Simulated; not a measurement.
A self-consistent single point of W (Im-3m, 1 atom in the cell) with the unnamed code.

Computed with PBEsol, PAW files made with PBE (plane waves; the unnamed code).

```
CELL_PARAMETERS angstrom
     -1.58516     1.58516     1.58516
      1.58516    -1.58516     1.58516
      1.58516     1.58516    -1.58516
ATOMIC_POSITIONS crystal
  W  0.00000 0.00000 0.00000
```

Reference input (self-consistent single point, DFT, PBE, plane waves, PAW files): kpoints.mp_grid.grid = 19 19 19; hamiltonian.xc = pbe; hamiltonian.pseudopotentials = {kind: paw} (the program's default PAW files); scf.occupations.method = fermi_dirac; scf.occupations.width = 0.136 eV. This run's input differs from it in these lines:

Unnamed-code input:
```diff
@@ -11,3 +11,3 @@
 hamiltonian:
-  xc: pbe
+  xc: pbesol
   pseudopotentials: { paw: { folder: ./paw }, kind: paw }
```

Log, with long lists cut:

```
SCF iter   1: F=—  HF=-10257.817772 eV  |F-HF|=—  |Δ(HF+E_count)|=         —  Δρ=6.39e-2  dr2=5.64e-1  ethr=3.10e-3  ⟨swp⟩=5.0  Hψ=12626  notcnv=0
all-band conjugate gradients solve this SCF's bands
preconditioner: auto → none
SCF iter   2: F=—  HF=-10257.603225 eV  |F-HF|=—  |Δ(HF+E_count)|=   2.15e-1  Δρ=2.26e-2  dr2=3.42e-2  ethr=3.10e-3  ⟨swp⟩=2.8  Hψ=5780  notcnv=0  defer=3
SCF iter   3: F=—  HF=-10257.594250 eV  |F-HF|=—  |Δ(HF+E_count)|=   8.97e-3  Δρ=6.73e-3  dr2=2.21e-3  ethr=2.44e-4  ⟨swp⟩=1.8  Hψ=2860  notcnv=0  defer=3
SCF iter   4: F=—  HF=-10257.593735 eV  |F-HF|=—  |Δ(HF+E_count)|=   5.15e-4  Δρ=2.02e-4  dr2=1.43e-6  ethr=1.58e-5  ⟨swp⟩=1.0  Hψ=2417  notcnv=0  defer=3
SCF iter   5: F=—  HF=-10257.593732 eV  |F-HF|=—  |Δ(HF+E_count)|=   2.79e-6  Δρ=3.27e-5  dr2=5.89e-8  ethr=7.14e-10  ⟨swp⟩=6.0  Hψ=11851  notcnv=0
SCF iter   6: F=-10257.593732 eV  HF=-10257.593732 eV  |F-HF|=1.82e-10  |Δ(HF+E_count)|=   1.72e-8  Δρ=1.33e-6  dr2=2.35e-10  ethr=4.21e-10  ⟨swp⟩=2.0  Hψ=8138  notcnv=0
SCF 1 converged in 6 iterations: F = -10257.593732 eV  dr2 = 2.35e-10
Free energy (F): -10257.593732 eV
Internal energy: -10257.565640 eV  (E = F + TS)
E sigma→0 (E₀):  -10257.579686 eV
Entropy (-TS):   -0.028092 eV (-28.092 meV/atom)
Fermi energy:    22.094578 eV
--- Forces (eV/Å), atoms counted from 1 ---
  atom   1  W      0.00000000    -0.00000000    -0.00000000
--- Stress (GPa, compression-positive) ---
       -4.760369       0.000000      -0.000000
       -0.000000      -4.760369       0.000000
       -0.000000      -0.000000      -4.760369
  P = ⅓ Tr σ = -4.7604 GPa (-47.604 kbar)
  The stress holds the Pulay correction. Without it, at fixed plane waves, as pw.x and ABINIT print it: P = -4.8389 GPa
```

The run converged in 6 iterations. Against the reference run the pressure goes from 3.97 to -4.76 GPa.

The starting cell comes from a database of computed structures (which also holds hypothetical and non-ambient phases and stackings), without a prior relaxation at this level. Spin polarisation is off. With a pressure of about -5 GPa the cell is away from its equilibrium volume at this level. The unnamed code's pressure includes its estimate of the finite-basis (Pulay) stress.
